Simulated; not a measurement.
We look at the strain energy of BeO, cell A over cell B. The value is E(A) − E(B), in meV per atom.

A: BeO (wurtzite, P6₃mc), 4 atoms in the cell, strained: lattice held at the given values, k-point mesh 13×13×7 on the run's own vectors.
```
BeO
1.0
    2.58651     0.00000     0.00000
   -1.29325     2.23998     0.00000
    0.00000     0.00000     4.46354
Be O
2 2
Direct
  0.33333   0.66667   0.00336
  0.66667   0.33333   0.50336
  0.33333   0.66667   0.37414
  0.66667   0.33333   0.87414
```

B: BeO (wurtzite, P6₃mc), 4 atoms in the cell, strained: lattice held at the given values, k-point mesh 13×13×7 on the run's own vectors.
```xyz
4
Lattice="2.6943 0.0000 0.0000 -1.3471 2.3333 0.0000 0.0000 0.0000 4.3760" Properties=species:S:1:pos:R:3 pbc="T T T"
Be     0.0000     1.5555    -0.0005
Be     1.3471     0.7778     2.1875
O      0.0000     1.5555     1.6524
O      1.3471     0.7778     3.8404
```

Plane-wave PAW calculations with the program, its PAW set soft_1, cutoff 420 eV, 500 eV for r2SCAN. The structures are at rest with PBE, within the held lattices; other levels are single points on them. HSE06 runs on coarser k-point meshes, mended by the PBE difference between the two meshes. Neutral cells; Fermi-Dirac smearing of at most 0.05 eV in the solids, energies taken to zero width. The lattices are those relaxed with PBE or held as stated, so at other levels the solids can be strained, which adds to the spread. A dispersion term (D3(BJ), or D4 for r2SCAN) was computed beside these levels and is taken off wherever the name lacks it. No zero-point or thermal terms.

### Question
What is the computed value (HSE06)?

### Answer
36 meV/atom for A less B, so BeO (wurtzite, P6₃mc) (B) lies lower.

### Question
How does the value move with the functional?

### Answer
| Level | value (meV/atom) | less HSE06 |
|---|---|---|
| PBE | 52 | 16 |
| r2SCAN | 40 | 4 |

The levels span 16 meV/atom, from HSE06 (36) to PBE (52).
